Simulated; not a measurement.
The reference is HfO2 (space group P4_2/nmc, No. 137; a = 3.568 Å, c = 5.167 Å). Axes: x, y, z lie along a, b, c of the conventional cell.

Perturbation: uniaxial strain ε_yy = −1.25 %, all other strain components held at zero, atoms relaxed at fixed cell.

Levels (PAW, earlier PAW set): PBEsol (420 eV, no SOC); r2SCAN (500 eV, without spin-orbit coupling); HSE06 (420 eV, no spin-orbit coupling).

One geometry, relaxed with PBEsol, under each level:

```json
[
 {"level": "PBEsol", "band gap": "4.55 eV", "lowest conduction level above the VBM at special points": "Γ 4.55 eV; Y 4.99 eV; X 5.09 eV; T 5.14 eV", "pressure": "3.03 GPa"},
 {"level": "r2SCAN", "band gap": "5.20 eV", "lowest conduction level above the VBM at special points": "Γ 5.20 eV; Y 5.59 eV; X 5.70 eV; T 5.74 eV", "pressure": "5.33 GPa"},
 {"level": "HSE06", "band gap": "6.33 eV", "lowest conduction level above the VBM at special points": "Γ 6.33 eV; Y 6.78 eV; X 6.89 eV", "pressure": "–"}
]
```

Single points use the geometry relaxed with PBEsol. Their cutoffs differ, which shifts pressures a little. The hybrid gap comes from the SCF mesh plus the semilocal run's edge points and a few special points and is an upper bound. With Hf present, leaving out spin-orbit coupling can change the band edges. No phonon test of stability was made. This is not the structure that HfO2 has at room temperature and ambient pressure. Labels are those of the standard path for the strained cell's own space group (Pmmn), whose axes are reordered: X lies along the compressed y axis and Y along x.
